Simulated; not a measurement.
# La2CuO4: pressure series

The reference is La2CuO4 (space group Cmce, No. 64; a = 5.267 Å, b = 13.018 Å, c = 5.445 Å).

Cell and atoms are relaxed at each pressure.

The values are results of Kohn–Sham DFT with the PBEsol functional, run with PAW and 420 eV plane waves, no spin-orbit coupling, not measurements.

Notes on the quantities. enthalpy: H = E + PV relative to the base's energy.

| case | volume per atom | enthalpy |
|---|---|---|
| base | 13.33 Å³ | – |
| pressure −2 GPa | 13.54 Å³ | -0.17 eV/atom |
| pressure −1 GPa | ___ | -0.08 eV/atom |
| pressure 0.3 GPa | 13.30 Å³ | +0.02 eV/atom |
| pressure 0.7 GPa | ___ | +0.06 eV/atom |
| pressure 1.5 GPa | 13.18 Å³ | +0.12 eV/atom |
| pressure 3 GPa | ___ | +0.25 eV/atom |
| pressure 5 GPa | 12.87 Å³ | +0.41 eV/atom |
| pressure 7.5 GPa | ___ | +0.61 eV/atom |
| pressure 10 GPa | 12.49 Å³ | +0.80 eV/atom |

Problem. Fill in the withheld entries from the trend.

Solution. 
- pressure −1 GPa, volume per atom: 13.43 Å³
- pressure 0.7 GPa, volume per atom: 13.26 Å³
- pressure 3 GPa, volume per atom: 13.05 Å³
- pressure 7.5 GPa, volume per atom: 12.68 Å³

Load acts through the strain it causes; cell and atoms are relaxed under it. No phonon test of stability was made. No other phases were tried under pressure. No Hubbard U is applied and the runs are not spin-polarised, whereas real La2CuO4 is an antiferromagnetic insulator at low temperature. That order would fit in this cell, which holds two Cu atoms, but was not tried.
